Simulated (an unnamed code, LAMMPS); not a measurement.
# Σ41 (001) twist, annealed from start 2, in Si (diamond structure)

Cell 24.77 × 24.77 × 28.84 Å, Si868, 868 atoms. Prepared with modified Tersoff potential of Kumagai et al. (Si.tersoff.mod) (LAMMPS): 40 ps at 1250 K, cooling over 40 ps and minimisation with the cell free along the normal, at the potential's lattice parameter; then scaled to the PBE one. 

Calculation: PBE, support functions at accuracy medium on the grid of 420 eV (PAW; the unnamed code).

Basis: localised support functions (accuracy medium) on a full density matrix. k-points: zone centre alone; occupations: Fermi-Dirac, 0.020 eV; spin polarisation not allowed. No spin-orbit coupling.

The relaxation was stopped after a set number of steps, with force components up to 0.128 eV/Å left.

The energy over the perfect crystal(s), per atom is 0.106 eV/atom and the boundary energy (mean of two; the reference samples k-space alike but not identically) comes out as 1.20 J/m². The electronic character of the cell is no gap resolved at this smearing and the coordination (neighbours within 2.821 Å) is 0.8 % 3-fold, 95.9 % 4-fold, 3.3 % 5-fold. The Si-Si bonds, mean ± spread is 2.380 ± 0.052 Å, the bond angles, mean ± spread is 109.1° ± 9.1° and the pressure comes out as -0.17 GPa. The cost of the final run comes out as around 90 core-minutes (rough), 14 SCF iterations, 19 GiB.
